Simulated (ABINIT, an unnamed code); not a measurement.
An ABINIT input for a self-consistent single point of ZrCrW (Imma, 6 atoms in the cell) (DFT, LDA (PW92), plane waves, PAW (JTH v2.0 LDA PAW)):

```
# ZrCrW, JTH v2.0 LDA PAW
pp_dirpath "./"
pseudos "Zr.LDA_PW-JTH.xml, Cr.LDA_PW-JTH.xml, W.LDA_PW-JTH.xml"
acell 3*1.0
rprim
        -4.8165868588    4.9372042979    6.8254980101
         4.8165868588   -4.9372042979    6.8254980101
         4.8165868588    4.9372042979   -6.8254980101
natom 6
ntypat 3
znucl 40 24 74
typat 1 1 2 2 3 3
xred
         0.3731400000    0.1231400000    0.2500000000
         0.6268600000    0.8768600000    0.7500000000
         0.0000000000    0.5000000000    0.0000000000
         0.0000000000    0.0000000000    0.5000000000
         0.5000000000    0.5000000000    0.0000000000
         0.0000000000    0.5000000000    0.5000000000
ecut 30
pawecutdg 60
pawxcdev 0
occopt 3
tsmear 0.136 eV
nband 51
kptopt 1
ngkpt 4 4 4
nshiftk 1
shiftk 0 0 0
nstep 60
tolvrs 1.0e-12
prtwf 0
prtden 0
prtvol 1
```

Translate this input to the unnamed code.

This is the input that was run; spellings and numerical settings could be chosen otherwise.

Unnamed-code input:
```yaml
crystal:
  lattice:
    - [-2.54882800, 2.61265600, 3.61189800]
    - [2.54882800, -2.61265600, 3.61189800]
    - [2.54882800, 2.61265600, -3.61189800]
  atoms:
    - { symbol: Zr, position: [0.37314000, 0.12314000, 0.25000000] }
    - { symbol: Zr, position: [0.62686000, 0.87686000, 0.75000000] }
    - { symbol: Cr, position: [0.00000000, 0.50000000, 0.00000000] }
    - { symbol: Cr, position: [0.00000000, 0.00000000, 0.50000000] }
    - { symbol: W, position: [0.50000000, 0.50000000, 0.00000000] }
    - { symbol: W, position: [0.00000000, 0.50000000, 0.50000000] }
kpoints:
  mp_grid:
    grid: [4, 4, 4]
hamiltonian:
  xc: lda
  pseudopotentials:
    paw: { folder: ./paw }
    kind: paw
scf:
  occupations:
    method: fermi_dirac
    width: 0.136
output:
  forces: true
  eigenvalues: true
  stress: true
```

Basis settings and potentials, where a program has them, do not carry over. This input uses DFT, LDA (PW92), plane waves, PAW files made with PBE. LDA parametrisations can differ slightly between programs. Both were run: pressure 0.04 GPa in ABINIT and -0.41 in the unnamed code; largest force 0.013 eV/Å in ABINIT and 0.019 in the unnamed code. The unnamed code's pressure is the one without its finite-basis correction.

On the unnamed code: the starting cell comes from a database of computed structures (which also holds hypothetical and non-ambient phases and stackings), without a prior relaxation at this level. For this run, on top of that: lattice scaled by 0.98. Spin polarisation is off.

On ABINIT: the starting cell comes from a database of computed structures (which also holds hypothetical and non-ambient phases and stackings), without a prior relaxation at this level. For this run, on top of that: lattice scaled by 0.98. Spin polarisation is off.
